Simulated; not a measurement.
InSe on Bi2Se3 (the planes next to the gap being Se below and Se above; facing atoms over hollows or bridges; layers strained to one cell; atoms relaxed with plain PBE, without a dispersion term, which leaves the layers too far apart), space group P3m1.

```yaml
crystal:
  lattice:
    - [4.12556, 0.00000, 0.00000]
    - [-2.06278, 3.57284, 0.00000]
    - [0.00000, 0.00000, 33.88000]
  atoms:
    - { symbol: Se, position: [0.33333, 0.66667, 0.26320] }
    - { symbol: Bi, position: [0.66667, 0.33333, 0.31018] }
    - { symbol: Se, position: [0.00000, 0.00000, 0.36853] }
    - { symbol: Bi, position: [0.33333, 0.66667, 0.42686] }
    - { symbol: Se, position: [0.66667, 0.33333, 0.47387] }
    - { symbol: Se, position: [0.00000, 0.00000, 0.58416] }
    - { symbol: In, position: [0.66667, 0.33333, 0.62113] }
    - { symbol: In, position: [0.66667, 0.33333, 0.70461] }
    - { symbol: Se, position: [0.00000, 0.00000, 0.74155] }
```

These are PBE (plane waves to 420 eV, PAW) values and carry that method's errors. Spin–orbit coupling is left out; with elements this heavy it can move edges by tenths of an eV. Its k-point mesh 9×9×1, Fermi–Dirac width 0.01 eV. A dipole correction is on.

**Question.** List the levels next to the gap at Γ of this cell's own (folded) zone, from the top of the valence band (the table ends after a fixed count of bands, which can cut a degenerate set).

**Answer.** 
```tsv
band	E − E_v (eV)
v4	-0.693
v3	-0.693
v2	-0.548
v1	-0.026
c1	0.859
c2	1.219
c3	2.103
c4	2.103
```
